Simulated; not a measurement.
Start of a relaxation of WSe2 on TiS2 (TiS2 octahedral (1T); WSe2 trigonal-prismatic (1H); facing atoms over hollows or bridges; layers strained to one cell):

```xyz
6
Lattice="3.3720 0.0000 0.0000 -1.6860 2.9202 0.0000 0.0000 0.0000 27.3200" Properties=species:S:1:pos:R:3 pbc="T T T"
S      1.6860     0.9734     9.0000
Ti     0.0000     0.0000    10.4300
S      0.0000     1.9468    11.8600
Se     1.6860     0.9734    14.9600
W      0.0000     0.0000    16.6400
Se     1.6860     0.9734    18.3200
```

Method: PBE+D3(BJ) (plane waves to 420 eV, PAW). No spin–orbit coupling; the runs are not spin-polarised. Its k-point mesh 15×15×1, Fermi–Dirac width 0.05 eV. A dipole correction is on.

Held fixed: the whole cell; free forces relaxed under 0.012 eV/Å.

Task: What does it relax into, and how much energy is released?

Result: The energy falls by 0.033 eV, and the end has space group P3m1, which the start had and the run cannot lower; the largest move of an atom within the cell is 0.193 Å (Se6).

```xyz
6
Lattice="3.3720 0.0000 0.0000 -1.6860 2.9202 0.0000 0.0000 0.0000 27.3200" Properties=species:S:1:pos:R:3 pbc="T T T"
S      1.6860     0.9734     9.1648
Ti     0.0000     0.0000    10.5947
S      0.0000     1.9468    12.0219
Se     1.6860     0.9734    14.8280
W      0.0000     0.0000    16.4732
Se     1.6860     0.9734    18.1274
```
